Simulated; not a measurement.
Reference: GaN (F-43m), r2SCAN with spin-orbit coupling, rigid bands (plane waves, PAW); axes and stresses refer to this cell.

```
GaN
1.0
    0.00000     2.24906     2.24906
    2.24906     0.00000     2.24906
    2.24906     2.24906     0.00000
Ga N
1 1
Direct
  0.00000   0.00000   0.00000
  0.25000   0.25000   0.25000
```

- band gap = 2.17 eV
- hole conductivity mass = 0.96 mₑ
- Seebeck coefficient, p-type 1e19 cm⁻³ = 434 μV/K

Change: biaxial stress in (111) of -8 GPa (compression positive). What happens to band gap, hole conductivity mass, Seebeck coefficient, p-type 1e19 cm⁻³?

band gap drops to 1.84 eV; hole conductivity mass drops to 0.66 mₑ; Seebeck coefficient, p-type 1e19 cm⁻³ drops to 326 μV/K.

Change: uniaxial stress along [001] of -12 GPa (compression positive). What happens to band gap, hole conductivity mass, Seebeck coefficient, p-type 1e19 cm⁻³?

band gap decreases to 1.86 eV; hole conductivity mass drops to 0.71 mₑ; Seebeck coefficient, p-type 1e19 cm⁻³ shrinks to 383 μV/K.

Change: uniaxial stress along [001] of -28 GPa (compression positive). What happens to band gap, hole conductivity mass, Seebeck coefficient, p-type 1e19 cm⁻³?

band gap decreases to 1.37 eV; hole conductivity mass falls to 0.67 mₑ; Seebeck coefficient, p-type 1e19 cm⁻³ falls to 411 μV/K.

Change: uniaxial stress along [110] of -4 GPa (compression positive). What happens to band gap, hole conductivity mass, Seebeck coefficient, p-type 1e19 cm⁻³?

band gap falls to 2.07 eV; hole conductivity mass falls to 0.87 mₑ; Seebeck coefficient, p-type 1e19 cm⁻³ decreases to 392 μV/K.

Change: uniaxial stress along [111] of -28 GPa (compression positive). What happens to band gap, hole conductivity mass, Seebeck coefficient, p-type 1e19 cm⁻³?

band gap shrinks to 1.27 eV; hole conductivity mass shrinks to 0.86 mₑ; Seebeck coefficient, p-type 1e19 cm⁻³ falls to 388 μV/K.

Change: uniaxial stress along [111] of -4 GPa (compression positive). What happens to band gap, hole conductivity mass, Seebeck coefficient, p-type 1e19 cm⁻³?

band gap shrinks to 2.08 eV; hole conductivity mass falls to 0.89 mₑ; Seebeck coefficient, p-type 1e19 cm⁻³ decreases to 403 μV/K.

Masses are for dilute carriers at 300 K, harmonic means over directions unless an axis is named. Seebeck coefficients are for the stated density at 300 K, with one relaxation time for all states and whether or not that doping can be reached. Stresses and pressures are the targets of the relaxation.  The structure type is held under load, also where the real crystal would transform.

GaN (F-43m) is not the form stable at room temperature and pressure; it is a metastable, high-pressure, high- or low-temperature or hypothetical form.
